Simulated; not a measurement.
A periodic model of molten Si36Ge12: The frame is taken from the liquid, at a set temperature of 1700 K (mean kinetic temperature of the stretch 1691 K), run with the CHGNet potential and a short-range wall. The volume is set by the preparation, not predicted. It is a model cell: composition and starting density were chosen by hand, and all elements were melted together. Levels lie close to the Fermi energy in this frame, and no moments were tried. The stretch lasted under a few ps.

```yaml
crystal:
  lattice:
    - [10.21836, 0.00000, 0.00000]
    - [0.00000, 10.21836, 0.00000]
    - [0.00000, 0.00000, 10.21836]
  atoms:
    - { symbol: Si, position: [0.84701, 0.77529, 0.15031] }
    - { symbol: Si, position: [0.11492, 0.84433, 0.82219] }
    - { symbol: Si, position: [0.80482, 0.39377, 0.33911] }
    - { symbol: Si, position: [0.61106, 0.82601, 0.16803] }
    - { symbol: Si, position: [0.28015, 0.61147, 0.11115] }
    - { symbol: Si, position: [0.36581, 0.54826, 0.91292] }
    - { symbol: Si, position: [0.99525, 0.99476, 0.00243] }
    - { symbol: Si, position: [0.92997, 0.17009, 0.84309] }
    - { symbol: Si, position: [0.80530, 0.78653, 0.50258] }
    - { symbol: Si, position: [0.16980, 0.22202, 0.97131] }
    - { symbol: Si, position: [0.02026, 0.36312, 0.72750] }
    - { symbol: Si, position: [0.10684, 0.27421, 0.30945] }
    - { symbol: Si, position: [0.45862, 0.17506, 0.16037] }
    - { symbol: Si, position: [0.40356, 0.58177, 0.33194] }
    - { symbol: Si, position: [0.49432, 0.31995, 0.96086] }
    - { symbol: Si, position: [0.61989, 0.06012, 0.08851] }
    - { symbol: Si, position: [0.33968, 0.35792, 0.28269] }
    - { symbol: Si, position: [0.97903, 0.15523, 0.63993] }
    - { symbol: Si, position: [0.25237, 0.63317, 0.59768] }
    - { symbol: Si, position: [0.83882, 0.59142, 0.01932] }
    - { symbol: Si, position: [0.27136, 0.10599, 0.29577] }
    - { symbol: Si, position: [0.33264, 0.32682, 0.76930] }
    - { symbol: Si, position: [0.81741, 0.85677, 0.72396] }
    - { symbol: Si, position: [0.78980, 0.20971, 0.45574] }
    - { symbol: Si, position: [0.29300, 0.10907, 0.82542] }
    - { symbol: Si, position: [0.07619, 0.77765, 0.57542] }
    - { symbol: Si, position: [0.89577, 0.38027, 0.12037] }
    - { symbol: Si, position: [0.53633, 0.88591, 0.86147] }
    - { symbol: Si, position: [0.15354, 0.89712, 0.36293] }
    - { symbol: Si, position: [0.61042, 0.51492, 0.83449] }
    - { symbol: Si, position: [0.73228, 0.79401, 0.93753] }
    - { symbol: Si, position: [0.73459, 0.36871, 0.67720] }
    - { symbol: Si, position: [0.27076, 0.03232, 0.07410] }
    - { symbol: Si, position: [0.85192, 0.13103, 0.12020] }
    - { symbol: Si, position: [0.16410, 0.01696, 0.68263] }
    - { symbol: Si, position: [0.12458, 0.72170, 0.04829] }
    - { symbol: Ge, position: [0.47808, 0.67869, 0.73138] }
    - { symbol: Ge, position: [0.56017, 0.58328, 0.09447] }
    - { symbol: Ge, position: [0.58711, 0.83640, 0.57712] }
    - { symbol: Ge, position: [0.52486, 0.29333, 0.58742] }
    - { symbol: Ge, position: [0.05428, 0.62565, 0.79593] }
    - { symbol: Ge, position: [0.40831, 0.84599, 0.36380] }
    - { symbol: Ge, position: [0.13847, 0.41625, 0.11020] }
    - { symbol: Ge, position: [0.93338, 0.09014, 0.33658] }
    - { symbol: Ge, position: [0.63311, 0.03332, 0.68960] }
    - { symbol: Ge, position: [0.81865, 0.54043, 0.51582] }
    - { symbol: Ge, position: [0.58165, 0.40078, 0.29302] }
    - { symbol: Ge, position: [0.20717, 0.41927, 0.47375] }
```

All values below come from PBE, scalar-relativistic without spin-orbit coupling (plane waves to 420 eV, PAW). Sampling: one k-point at (1/4, 1/4, 1/4); Fermi-Dirac width 0.1 eV; no spin polarisation. One k-point is coarse where levels lie close to the Fermi energy, as here: forces can move by some tenths of an eV/Å on a denser mesh.

What static pressure (without the ions' kinetic part) does the frame have on this sampling and cutoff?

-1.04 GPa

Give the forces on the atoms.


```
atom     Fx     Fy     Fz
----  -----  -----  -----
Si1    0.11   0.93   0.36
Si2   -0.27   0.98   0.75
Si3    1.56   1.06  -1.10
Si4   -0.31   0.79  -0.06
Si5    3.44  -2.17   2.35
Si6    0.20  -1.08  -0.57
Si7    0.63  -0.07  -0.59
Si8   -0.19   0.23   3.08
Si9    0.72  -0.71  -0.31
Si10  -1.69   0.27   0.07
Si11   0.09   0.56   0.32
Si12  -0.23  -0.20   0.08
Si13  -1.73   1.77   0.44
Si14  -0.30   0.66  -0.08
Si15  -0.27   0.51  -0.26
Si16   2.03  -1.84  -0.57
Si17   0.24  -0.57  -0.41
Si18   0.23  -0.72  -3.10
Si19   0.58  -0.55   0.36
Si20  -0.22  -1.02  -0.93
Si21  -0.08  -0.47   0.68
Si22   0.35   0.75   0.38
Si23   0.41   0.41   0.55
Si24  -0.85  -0.56   2.62
Si25   2.39  -0.36   0.80
Si26  -0.38   1.07  -0.41
Si27  -0.11  -0.36   0.20
Si28  -0.50   0.77   0.31
Si29  -0.22   0.41   0.15
Si30   1.18  -1.18   0.67
Si31   0.70  -0.19  -0.38
Si32   0.95   0.78   0.06
Si33  -0.46  -0.37  -0.83
Si34  -0.98   0.78  -0.76
Si35  -1.34  -0.85  -2.24
Si36  -3.91   3.04  -1.58
Ge37  -1.12   0.15  -0.07
Ge38   0.07  -0.03  -0.21
Ge39  -0.91  -0.52  -1.59
Ge40  -0.08  -0.56  -0.02
Ge41  -0.15  -1.52  -0.07
Ge42   0.57  -0.36   0.03
Ge43  -0.43  -0.36  -0.03
Ge44   1.36  -1.39  -0.22
Ge45   0.23   1.40   0.52
Ge46  -0.05   0.29   0.62
Ge47  -1.02   0.09  -0.27
Ge48  -0.23   0.34   1.24
```
(forces in eV/Å)
